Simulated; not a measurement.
# NiAl (1 1 0) on alpha cristobalite (1 0 0) (film strained to the substrate, faces as cut)

A periodic stack without vacuum, NiAl (1 1 0) on alpha cristobalite (1 0 0) (film strained to the substrate, faces as cut): substrate slab Si12O22, film Al15Ni15, surface cells [[0, 1], [-1, 0]] and [[-2, 1], [-1, -1]], film strained by +0.2 and +1.5 %, faces OSi/OSi and AlNi/AlNi as cut (like faces can put a slab off its formula).

The start was prepared with a machine-learned potential, and the result is one local minimum, with the in-plane cell held and forces under 0.04 eV/Å; the film can end far from its bulk form.

All values below come from PBE (plane waves to 420 eV, PAW). Spin–orbit coupling is left out; the runs are not spin-polarised; PBE gaps are too small against experiment. Its k-point mesh 4×5×1, Fermi–Dirac width 0.05 eV.

The interface area is 36.1 Å² and the period is 25.14 Å. The gaps between the outermost planes at the two interfaces is 1.96 and 1.95 Å. The Ni–Si contacts across the interfaces within 1.22 times the sum of covalent radii is 4, mean 2.26 Å, the Al–Si contacts across the interfaces within 1.22 times the sum of covalent radii comes out as 4, mean 2.79 Å and the Al–O contacts across the interfaces within 1.22 times the sum of covalent radii is 2, mean 2.03 Å.

```xyz
64
Lattice="7.0966 -0.0052 -0.1762 -0.0035 5.0748 -0.2905 -3.5990 -1.0537 25.3380" Properties=species:S:1:pos:R:3 pbc="T T T"
Si     5.0469     3.8090     3.3906
Si     1.5205     0.5196     1.0307
Si     3.2656     1.3036     3.5040
Si    -0.2861     3.2893     0.9697
O      5.6177     3.4225     1.9114
O      3.8086     2.8155     3.7366
O      2.6491     1.1911     2.0015
O      4.5085     0.2675     3.6810
O      0.9722     4.2271     1.5357
O      6.1933     3.6691     4.5259
O      0.1374     1.6015     1.0455
O      2.0761     1.0226     4.5641
Si     5.1349     4.2529     8.5169
Si     1.5844     0.9546     6.1069
Si     3.4307     1.7197     8.5357
Si    -0.1462     3.5171     6.1280
O     -1.0909     3.9250     7.3730
O      3.8265     3.2936     8.5018
O      2.8098     1.3430     7.0882
O      4.7194     0.7535     8.7940
O      1.1467     4.5001     6.1437
O      5.9250     3.9551     9.8960
O      0.3268     1.9701     6.3218
O      2.3550     1.5368     9.7247
Si     5.2949     4.4625    13.5359
Si     1.6641     1.2291    11.1503
Si     3.5102     2.1337    13.6064
Si    -0.0386     3.7993    11.2098
O     -0.5473     4.2972    12.6760
O      4.0696     3.5398    12.8931
O      2.6477     1.4177    12.4243
O      4.9175     1.0837    13.7248
O      1.2280     4.7376    10.8232
O      0.3865     2.2305    11.3120
Al    -1.8233     1.4496    15.8459
Al     2.8846    -0.2733    15.9823
Al     0.5446     3.0887    15.7682
Ni    -1.7273    -1.0591    16.2009
Ni     2.8666     2.2848    15.7794
Ni     0.5364     0.5627    16.1154
Al     4.1305     3.2336    17.7374
Al     1.7908     1.5371    17.9266
Al    -0.5799    -0.1458    18.1345
Ni     4.1770     0.7142    17.8440
Ni     1.7647    -1.0362    18.0532
Ni    -0.6181     2.3898    17.8814
Al     3.0121    -0.0391    20.0032
Al     0.6542     3.3583    19.8785
Al    -1.7235     1.6471    20.0462
Ni     3.0358     2.5005    19.8456
Ni     0.6493     0.8358    20.0221
Ni    -1.7456    -0.8972    20.1932
Al     1.8945     1.7696    21.9315
Al    -0.4772     0.0794    22.0980
Al    -2.8498     3.4257    22.0109
Ni     1.9294    -0.7698    22.1907
Ni    -0.4566     2.6501    21.9759
Ni    -2.8831     0.8717    22.2083
Al     0.7530     3.5869    23.9898
Al    -1.5719     1.8716    24.0392
Al     3.1442     0.1683    24.2461
Ni     0.7784     1.0376    23.9340
Ni    -1.5699    -0.6977    24.1896
Ni     3.0409     2.6675    23.9103
```
